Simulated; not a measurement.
BN: uniaxial strain ε_zz = −1.50 %

Base system: BN in the zinc blende structure (space group F-43m, No. 216; a = 3.610 Å). Axes: x, y, z lie along the cube axes.

It is then changed as follows: uniaxial strain ε_zz = −1.50 %, all other strain components held at zero; the atoms relax in the strained cell.

Computed with an electronic-structure code, r2SCAN, PAW, cutoff 500 eV, scalar-relativistic without spin-orbit coupling. Γ-centred 16×16×16 mesh, Fermi–Dirac width 0.05 eV.

The volume per atom drops by 0.09 Å³, from 5.88 Å³ to 5.79 Å³ and the space group goes from F-43m (No. 216) to I-4m2 (No. 119). The energy increases by 3.4 meV/atom and the pressure (mean of the normal stresses, compression positive) goes from zero to 6.09 GPa. The band gap decreases by 0.26 eV (5.00 eV → 4.74 eV) and the gap character comes out as indirect, Γ → M. The electron mass changes from 0.87 mₑ along k, 0.29 mₑ across (at X) to 0.84 mₑ along k, 0.29 mₑ across (at M) and the hole mass amounts to 0.50 mₑ (at Γ). The valence-band top at Γ (three highest levels, from the VBM) becomes 0.00, -0.15, -0.15 eV (base: 0.00, 0.00, 0.00 eV) and the valley order (the lowest conduction-band minima on the path, energy above the VBM, named in the base's zone) goes from X along ⟨100⟩ 5.00 eV to X along [001] 4.74 eV; X along [100] 5.02 eV. The stress (xx, yy, zz, yz, xz, xy; compression positive) comes out as (2.85, 2.85, 12.57, 0.00, 0.00, 0.00) GPa.

Cost of the whole job for the changed cell (relaxation, final SCF and bands): about 30 core-seconds (a rough figure).

Masses are band curvatures over ±0.01 Å⁻¹ around the edge. Along k means along the line from Γ to the band edge. No phonon test of stability was made. k-point labels follow each cell's own Brillouin zone.
